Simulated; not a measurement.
A structure of antimonene on antimonene (facing atoms over hollows or bridges; antimonene a predicted or substrate-bound sheet, here free) off equilibrium:

```yaml
crystal:
  lattice:
    - [4.06908, 0.00000, 0.00000]
    - [-2.03454, 3.52392, 0.00000]
    - [0.00000, 0.00000, 24.83000]
  atoms:
    - { symbol: Sb, position: [0.33333, 0.66667, 0.36246] }
    - { symbol: Sb, position: [0.66667, 0.33333, 0.42851] }
    - { symbol: Sb, position: [0.66667, 0.83333, 0.57149] }
    - { symbol: Sb, position: [0.00000, 0.50000, 0.63754] }
```

Method: PBE+D3(BJ) (plane waves to 420 eV, PAW). Spin–orbit coupling is left out. Its k-point mesh 9×9×1, Fermi–Dirac width 0.01 eV. A dipole correction is on.

**Question.** What forces act on the atoms (eV/Å, in the order given)?

**Answer.** 
| atom | Fx | Fy | Fz |
|---|---|---|---|
| Sb1 | 0.004 | 0.002 | -0.065 |
| Sb2 | 0.008 | 0.005 | 0.178 |
| Sb3 | -0.008 | -0.005 | -0.178 |
| Sb4 | -0.004 | -0.002 | 0.064 |
